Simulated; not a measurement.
The reference is TlCl in the CsCl type structure (space group Pm-3m, No. 221; a = 3.900 Å). Axes: x, y, z lie along the cube axes.

Method: PBE, PAW, 420 eV (no spin-orbit coupling).

Base values:

- Electron mass = 0.18 mₑ along k, 0.31 mₑ across (at X)
- Pressure = 0.0 kbar

Modification: biaxial strain −0.83 %, plane normal [111], relaxed out of plane (Cartesian); in-plane vectors clamped, the third vector and the atoms free.

Task: What happens to the electron mass, ratio −ε⊥/ε∥ and pressure?

Result: The electron mass stays 0.18 mₑ along k, 0.31 mₑ across (at X); the ratio −ε⊥/ε∥ amounts to 1.34; the pressure (mean of the normal stresses, compression positive) goes from zero to 1.3 kbar.

Spin-orbit coupling, missing from the scalar runs, can matter with Tl. The levels and masses belong to the bands next to the band gap. Effective masses come from finite differences of ±0.01 Å⁻¹. Along k means along the line from Γ to the band edge. Stability against distortions was not tested.
